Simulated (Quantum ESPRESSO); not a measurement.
Worked example: zone-centre phonon calculation of AlN (P6_3mc, 4 atoms in the cell) in Quantum ESPRESSO.

Computed with PBE, PseudoDojo standard norm-conserving (PBE) pseudopotentials (plane waves; Quantum ESPRESSO).

```
AlN
1.0
    1.54723    -2.67987     0.00000
    1.54723     2.67987     0.00000
    0.00000     0.00000     4.95510
Al N
2 2
Direct
  0.66667   0.33333   0.50000
  0.33333   0.66667   0.00000
  0.66667   0.33333   0.88200
  0.33333   0.66667   0.38200
```

Reference input (self-consistent single point, DFT, PBE, plane waves, PseudoDojo standard norm-conserving (PBE) pseudopotentials): ecutwfc = 85 Ry; occupations = smearing; smearing = fd; degauss = 0.0036749 Ry; potentials = {Al: Al.upf, N: N.upf}; K_POINTS = automatic 9 9 5 0 0 0; conv_thr = 1e-08 Ry. This run's input differs from it in these lines:

```diff
@@ -14,8 +14,7 @@
     ecutwfc = 85
-    occupations = 'smearing'
-    smearing = 'fd'
-    degauss = 0.0036749
+    occupations = 'fixed'
+    nbnd = 14
 /
 &ELECTRONS
-    conv_thr = 1.0d-8
+    conv_thr = 7.3e-05
 /
```

Step 2 (ph.x):

```fortran
phonons at the zone centre
&INPUTPH
    prefix = 'scf'
    outdir = './tmp'
    tr2_ph = 1.0d-14
    fildyn = 'dyn.G'
    epsil = .true.
/
0.0 0.0 0.0
```

Step 3 (dynmat.x):

```fortran
&INPUT
    fildyn = 'dyn.G'
    asr = 'crystal'
/
```

The program printed (abridged):

Output of step 1:

```
     Self-consistent Calculation

     iteration #  1     ecut=    85.00 Ry     beta= 0.70

---- Real-time Memory Report at c_bands before calling an iterative solver
            85 MiB given to the printing process from OS
            54 MiB allocation reported by mallinfo(arena+hblkhd)
------------------

     total energy              =     -50.67314976 Ry
     estimated scf accuracy    <       1.21007692 Ry

     iteration #  2     ecut=    85.00 Ry     beta= 0.70

---- Real-time Memory Report at c_bands before calling an iterative solver
            97 MiB given to the printing process from OS
   [... lines left out ...]

---- Real-time Memory Report at c_bands before calling an iterative solver
            99 MiB given to the printing process from OS
            67 MiB allocation reported by mallinfo(arena+hblkhd)
------------------

     total energy              =     -51.17503949 Ry
     estimated scf accuracy    <       0.00100716 Ry

     iteration #  6     ecut=    85.00 Ry     beta= 0.70

---- Real-time Memory Report at c_bands before calling an iterative solver
            99 MiB given to the printing process from OS
            68 MiB allocation reported by mallinfo(arena+hblkhd)
------------------
     End of self-consistent calculation

     highest occupied, lowest unoccupied level (ev):     7.3280   11.6668

!    total energy              =     -51.17531957 Ry
     estimated scf accuracy    <       0.00000420 Ry

     convergence has been achieved in   6 iterations

     Forces acting on atoms (cartesian axes, Ry/au):

     atom    1 type  1   force =    -0.00000000   -0.00000000    0.00008871
     atom    2 type  1   force =     0.00000000    0.00000000    0.00008871
     atom    3 type  2   force =     0.00000000    0.00000000   -0.00008871
     atom    4 type  2   force =     0.00000000    0.00000000   -0.00008871

     Total force =     0.000177     Total SCF correction =     0.000258
     SCF correction compared to forces is large: reduce conv_thr to get better values

          total   stress  (Ry/bohr**3)                   (kbar)     P=       70.61
   0.00048829   0.00000000   0.00000000           71.83        0.00        0.00
  -0.00000000   0.00048829   0.00000000           -0.00       71.83        0.00
   0.00000000   0.00000000   0.00046336            0.00        0.00       68.16

   JOB DONE.
```

Output of step 2:

```
     Reading xml data from directory:

     ./tmp/scf.save/

     G-vector sticks info
     --------------------
     sticks:   dense  smooth     PW     G-vecs:    dense   smooth      PW
     Sum         805     805    241                29383    29383    4685

     Reading collected, re-writing distributed wavefunctions in ./tmp/

     Number and degeneracy of irreps per q-point
       N         xq(1)         xq(2)         xq(3)   N irreps
       1   0.000000000   0.000000000   0.000000000       8
        1   1   1   1   2   2   2   2

     Calculation of q =    0.0000000   0.0000000   0.0000000

     phonons at the zone centre

     bravais-lattice index     =            0
     lattice parameter (alat)  =       5.8477  a.u.
     unit-cell volume          =     277.2979 (a.u.)^3
   [... lines left out ...]
     There are    8 irreducible representations

     Representation     1      1 modes -  To be done

     Representation     2      1 modes -  To be done

     Representation     3      1 modes -  To be done

     Representation     4      1 modes -  To be done

     Representation     5      2 modes -  To be done

     Representation     6      2 modes -  To be done

     Representation     7      2 modes -  To be done

     Representation     8      2 modes -  To be done

     Alpha used in Ewald sum =   2.8000
     Electric Fields Calculation

      iter #   1   av.it.:   7.3
      thresh= 1.000E-02 alpha_mix =  0.700 |ddv_scf|^2 =  3.669E-08

      iter #   2   av.it.:  13.1
      thresh= 1.916E-05 alpha_mix =  0.700 |ddv_scf|^2 =  1.248E-09

   [... 3 blocks of this kind left out ...]

      iter #   6   av.it.:  13.3
      thresh= 6.043E-08 alpha_mix =  0.700 |ddv_scf|^2 =  9.629E-16

     End of electric fields calculation
          Dielectric constant in cartesian axis

          (       4.376793495      -0.000000000       0.000000000 )
          (      -0.000000000       4.376793507       0.000000000 )
          (       0.000000000       0.000000000       4.601199217 )

          Effective charges (d Force / dE) in cartesian axis without acoustic sum rule applied (asr)

           atom    1  Al    Mean Z*:        2.55374
      Ex  (        2.49898       -0.00000        0.00000 )
      Ey  (        0.00000        2.49898        0.00000 )
      Ez  (       -0.00000        0.00000        2.66327 )
           atom    2  Al    Mean Z*:        2.55374
      Ex  (        2.49898       -0.00000       -0.00000 )
      Ey  (       -0.00000        2.49898       -0.00000 )
      Ez  (        0.00000        0.00000        2.66327 )
           atom    3  N     Mean Z*:       -2.56342
   [... lines left out ...]

     freq (   1-   1) =         40.1  [cm-1]   --> A_1             I+R
     freq (   2-   3) =         41.7  [cm-1]   --> E_1             I+R
     freq (   4-   5) =        240.4  [cm-1]   --> E_2             R
     freq (   6-   6) =        553.7  [cm-1]   --> B_1
     freq (   7-   7) =        632.4  [cm-1]   --> A_1             I+R
     freq (   8-   9) =        683.8  [cm-1]   --> E_2             R
     freq (  10-  11) =        692.1  [cm-1]   --> E_1             I+R
     freq (  12-  12) =        741.0  [cm-1]   --> B_1
   JOB DONE.
```

Output of step 3:

```
     diagonalizing the dynamical matrix ...

 q =      0.00000000     0.00000000     0.00000000
 **************************************************************************
     freq (    1) =      -0.000000 [THz] =      -0.000016 [cm-1]
 ( -0.153848   0.000000    -0.474665   0.000000     0.032001   0.000000   )
 ( -0.153848   0.000000    -0.474665   0.000000     0.032001   0.000000   )
 ( -0.153848   0.000000    -0.474665   0.000000     0.032001   0.000000   )
 ( -0.153848   0.000000    -0.474665   0.000000     0.032001   0.000000   )
     freq (    2) =       0.000000 [THz] =       0.000003 [cm-1]
 ( -0.009827   0.000000    -0.030455   0.000000    -0.498975   0.000000   )
 ( -0.009827   0.000000    -0.030455   0.000000    -0.498975   0.000000   )
   [... lines left out ...]
 ( -0.627560   0.000000    -0.004944   0.000000     0.000000   0.000000   )
     freq (   12) =      22.214673 [THz] =     741.001743 [cm-1]
 ( -0.000000   0.000000    -0.000000   0.000000     0.021026   0.000000   )
 ( -0.000000   0.000000    -0.000000   0.000000    -0.021026   0.000000   )
 (  0.000000   0.000000     0.000000   0.000000    -0.706794   0.000000   )
 (  0.000000   0.000000    -0.000000   0.000000     0.706794   0.000000   )
 **************************************************************************
```

The run converged in 6 iterations.  The full log also holds: “SCF correction compared to forces is large: reduce conv_thr to get better values”.

Summary of the result:
| Item | Result |
|---|---|
| Free energy E − TS | -696.2757 eV |
| Top of the valence band (on the code's own zero) | 7.33 eV |
| Gap on the k-point mesh | 4.34 eV |
| Pressure | 7.06 GPa |
| Largest force (vector length) | 0.002 eV/Å |
| Zone-centre frequencies (cm⁻¹; negative means imaginary) | 0, 0, 0, 240, 240, 554, 631, 684, 684, 691, 691, 741 |
| ε∞ at this k-point mesh, which may be far from converged in small-gap cells (xx, yy, zz) | 4.38, 4.38, 4.60 |
| Born charges at this mesh (mean of the diagonal, e) | Al 2.56, Al 2.56, N -2.56, N -2.56 |

The starting cell has typed, rounded lattice constants, without a prior relaxation at this level. Its lattice was rescaled by up to half a per cent. With a pressure of about 7 GPa the cell is away from its equilibrium volume at this level. The frequencies listed for the zone centre hold no LO-TO term.
